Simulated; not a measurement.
```yaml
crystal:
  lattice:
    - [2.79467, 0.00000, 0.00000]
    - [-1.39734, 2.42026, 0.00000]
    - [0.00000, 0.00000, 34.81596]
  atoms:
    - { symbol: Pt, position: [0.00000, 0.00000, 0.00014] }
    - { symbol: Pt, position: [0.66667, 0.33333, 0.06701] }
    - { symbol: Pt, position: [0.33333, 0.66667, 0.13299] }
    - { symbol: Pt, position: [0.00000, 0.00000, 0.19986] }
    - { symbol: Pt, position: [0.33333, 0.66667, 0.26667] }
    - { symbol: Pt, position: [0.66667, 0.33333, 0.33348] }
    - { symbol: Pt, position: [0.33333, 0.66667, 0.40035] }
    - { symbol: Pt, position: [0.00000, 0.00000, 0.46632] }
    - { symbol: Pt, position: [0.66667, 0.33333, 0.53319] }
    - { symbol: Pt, position: [0.00000, 0.00000, 0.60000] }
    - { symbol: Pt, position: [0.33333, 0.66667, 0.66681] }
    - { symbol: Pt, position: [0.00000, 0.00000, 0.73368] }
    - { symbol: Pt, position: [0.66667, 0.33333, 0.79965] }
    - { symbol: Pt, position: [0.33333, 0.66667, 0.86652] }
    - { symbol: Pt, position: [0.66667, 0.33333, 0.93333] }
```

Method: PBE (plane waves to 420 eV, PAW). Scalar-relativistic, without spin–orbit coupling. Its k-point mesh 27×27×3, Fermi–Dirac width 0.1 eV.

Question: Which polytype is this, and how does it compare with the cubic form?

Answer: Pt 15R (hcchc), stacking ACBABCBACABACBC, hexagonality 40 %, space group R-3m (a stacking that need not occur in nature); +24 meV/atom against 3C, layer spacing over a = 0.8305 (ideal 0.8165).
